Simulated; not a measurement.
GaP under load (space group Imm2), r2SCAN with spin-orbit coupling, rigid bands. Condition of this run: uniaxial stress along [110] of -7 GPa (compression positive) (the target of the relaxation). Band gap 1.11 eV, N_c = 1.53e19 cm⁻³ and N_v = 6.38e18 cm⁻³ at 300 K, conductivity masses along x (a = (0.08, 2.80, 2.65) Å; b = (2.80, 0.08, 2.65) Å; c = (2.88, 2.88, 0.00) Å) of 0.265 mₑ (electrons) and 0.455 mₑ (holes). Take k_BT = 0.02585 eV.

**Question.** What thermal injection velocity √(2k_BT/πm) limits a ballistic channel along the direction named?

**Answer.** 1.05e7 cm/s for electrons and 7.98e6 cm/s for holes, a ratio of √(m_h/m_e) = 1.31, for dilute carriers.

**Question.** What built-in voltage has an abrupt junction with N_A = 1e16 and N_D = 1e17 cm⁻³, all dopants ionised?

**Answer.** V_bi = E_g/e − (k_BT/e) ln(N_c N_v/(N_A N_D)) = 1.11 − 0.02585 × 11.49 = 0.81 V, for the computed gap.

**Question.** A film of it is 5 nm thick, with its normal along the direction named. Estimate the confinement energies in an infinite well.

**Answer.** ħ²π²/(2m t²) = 0.376 eV·nm²/(m/mₑ × t²) gives 56.8 meV for electrons and 33.1 meV for holes, so the gap would widen to about 1.20 eV. Finite barriers and nonparabolic bands lower this, and with several valleys or bands the heaviest mass along the normal sets the lowest level, not this average.

Rigid bands with the computed gap; masses take one relaxation time for all states. Geometry: cell and atoms relaxed with PBEsol.
